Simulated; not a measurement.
Substrate model: Si(100) surface of dimers buckled in the p(2x2) pattern, one row of 4 dimers, 5 layers, bottom layer H-capped and fixed; cell 7.7 x 15.3 Å; about 6 Å thick over the host's atoms, 24 atoms held; the lower dihydride is canted and the layers over it are shifted sideways by a few tenths of an Å, alike in all states. Method: PBE-D3(BJ) (plane waves to 420 eV, PAW). Sampling: 2x1x1 k points. The slab states were run without spin polarisation. A thicker slab, a larger cell or a denser mesh can move such energies by a tenth of an eV or more. All energies are electronic energies at 0 K, without vibrations. Each state was relaxed from one prepared geometry.

End state of this step: the adsorbed H takes a C ligand off the fragment of CH3OH and the pair desorbs. Atoms near the product:

```
atom    x (Å)   y (Å)   z (Å)
------  -----  ------  ------
Si(1)   9.698   4.466   7.173
Si(5)   8.682   6.424   6.373
Si(28)  9.639   8.333   7.312
Si(30)  4.466   8.318   7.770
Si(32)  8.672  10.232   6.373
C(a0)   8.242   7.937   9.911
O(a1)   5.002   8.277   9.235
H(a2)   7.172   8.026   9.672
H(a3)   8.815   8.678   9.299
H(a4)   8.451   8.222  10.950
H(a5)   8.616   6.923   9.732
```

### Question
What energy does it take to move CH4 into the gas, one a cell, with the surface relaxed behind it, and what are its closest contacts before it leaves?

### Answer
0.32 eV. Its closest contacts to the rest of the cell: H(a3)...Si(28) 2.18 Å, H(a2)...O(a1) 2.23 Å, C(a0)...Si(28) 2.98 Å.
